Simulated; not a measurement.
```
CELL_PARAMETERS angstrom
      4.06417     0.00000     0.00000
      0.00000     4.06417     0.00000
      0.00000     0.00000    22.86895
ATOMIC_POSITIONS crystal
  Al 0.00000 0.00000 0.99991
  As 0.50000 0.00000 0.06233
  Al 0.50000 0.50000 0.12477
  As 0.00000 0.50000 0.18720
  Al 0.00000 0.00000 0.24962
  As 0.50000 0.00000 0.31204
  Al 0.50000 0.50000 0.37446
  As 0.00000 0.50000 0.43688
  Al 0.00000 0.00000 0.49930
  As 0.50000 0.00000 0.56174
  Al 0.50000 0.50000 0.62416
  As 0.00000 0.50000 0.68634
  Ga 0.00000 0.00000 0.74933
  As 0.50000 0.00000 0.81204
  Ga 0.50000 0.50000 0.87474
  As 0.00000 0.50000 0.93773
```

Method: PBE (plane waves to 420 eV, PAW). Spin–orbit coupling is left out; PBE gaps are too small against experiment. Its k-point mesh 8×8×2, Fermi–Dirac width 0.01 eV.

Question: This cell holds two materials in layers. Name them, and give its gap.

Answer: A (001) superlattice of 6 double layers of AlAs and 2 of GaAs (both in the zinc blende type), in-plane lattice that of GaAs; the cell holds Al6As8Ga2.
* **strain of bulk AlAs held on this lattice, in plane and along the normal**: +0.33 %, then -0.33 %
* **PBE gap of the superlattice over the mesh and listed points off it**: 1.23 eV
